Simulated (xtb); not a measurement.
xtb 6.7.1, GFN2-xTB: Hf(OH)2(NMe2)(Cp) (C[N](C)[Hf+]([OH])[OH].c1cc[cH-]c1), 24 atoms. The geometry is a generated start, not checked to be a minimum at this level.

| Item | Result |
|---|---|
| method | GFN2-xTB |
| --acc | 1 (default) |
| --etemp (K) | 300 (default) |
| detailed input (--input) | none: ANC optimiser, Lindh (1995) Hessian, microcycle=20, maxdispl=1.0, hlow=0.01 (default) |
| basis functions | 63 |
| valence electrons | 62 |

```xyz
24

Hf     0.3206    -0.5294     0.1164
O      2.1320    -0.1081    -0.1452
H      2.5077     0.3804     0.5946
O      0.5566    -1.6223     1.6292
H      1.4553    -1.5733     1.9721
N     -0.2685     1.1973     0.9273
C      0.1399     2.3658     0.1612
C      0.1229     1.3687     2.3187
H     -0.3621     3.2662     0.5450
H      1.2294     2.5494     0.2165
H     -0.1435     2.2429    -0.8872
H      1.2079     1.5605     2.4298
H     -0.4044     2.2255     2.7633
H     -0.1450     0.4716     2.8820
C     -0.3567    -2.4438    -1.2588
C      0.2069    -1.4980    -2.1442
C     -0.6207    -0.3526    -2.1449
C     -1.7003    -0.5922    -1.2622
C     -1.5335    -1.8833    -0.7109
H     -0.0218    -3.4635    -1.1243
H      1.0436    -1.6706    -2.8071
H     -0.5387     0.4803    -2.8308
H     -2.5742     0.0349    -1.1448
H     -2.2534    -2.4063    -0.0959
```

Charge 0 and multiplicity 1 are set for this test and not shown to be the ground state.

The structure is relaxed from this start with --opt LEVEL for the levels crude, sloppy, loose, lax, normal, tight, vtight, extreme, once each. Up to the end of the extreme run atoms move by at most 0.27 Å along an axis.

### Question
Which level is enough to come within 5 meV of the tightest end point?

### Answer
normal: 15 cycles against 68, ending 2.0 meV above.

```tsv
level	cycles	energy above the extreme run (meV)	gradient norm (eV/Å)
crude	1	7.5	0.084
sloppy	1	7.5	0.084
loose	1	7.5	0.084
lax	1	7.5	0.084
normal	15	2.0	0.015
tight	44	0.29	0.0035
vtight	68	under 0.01	0.0024
extreme	68	—	0.0024
```
